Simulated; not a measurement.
## GaSe, thickness series

Base system: GaSe in the beta-GaS type structure (space group P6_3/mmc, No. 194; a = 3.769 Å, c = 15.964 Å; layered, stacked along the Cartesian z axis).

Free-standing slabs (4 atom(s) a layer) normal to the stacking axis with 15 Å of vacuum; in-plane cell relaxed.

Levels (PAW, earlier PAW set): PBE-D3(BJ) (420 eV, no SOC); r2SCAN+rVV10 (500 eV, without spin-orbit coupling).

The base cell above is that of PBE-D3(BJ); each level relaxes its own structures.

```tsv
case	shift of the gap caused by the change, PBE-D3(BJ)	shift of the gap caused by the change, r2SCAN+rVV10
1 layer	+1.19 eV	+1.12 eV
2 layers	+0.67 eV	___
3 layers	+0.43 eV	___
4 layers	+0.31 eV	+0.26 eV
```

Q: Some entries are withheld; estimate them.

A: 
- 2 layers, shift of the gap caused by the change, r2SCAN+rVV10: +0.62 eV
- 3 layers, shift of the gap caused by the change, r2SCAN+rVV10: +0.39 eV

PBE-D3(BJ) lies above r2SCAN+rVV10 in every row, by at most 0.07 eV. They put the cases in the same order.

Stability against distortions was not tested.
